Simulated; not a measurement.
A junction of AlAs and MgSe (wurtzite type) with the (10-10) plane, the lattice of AlAs, plain interfaces has a valence offset of -1.47 eV and a conduction offset of -0.29 eV (MgSe less AlAs; cell of 4/4 layers).

Plane-wave PAW runs of the program at 420 eV without spin–orbit coupling: superlattices relaxed at PBE give the line-up of the potential, and HSE06 the edges of the strained bulks, on coarser meshes and at the points of PBE's edges. Conduction edges are the lowest valleys, and lattices are PBE's, which mostly lie over measured ones. Materials are held in the type named, stable or not, and perovskites are cubic and untilted by symmetry.

The pair is picked from cases where an offset moves by 0.05 eV or more; larger jumps than 0.2 eV per 1 % of strain, or 0.6 eV, are left out as doubtful line-ups.

Task: How do they change on going to the lattice of MgSe, all else kept?

Result: The valence offset moves by -0.27 eV to -1.74 eV, and the conduction offset moves by +0.31 eV to +0.02 eV.
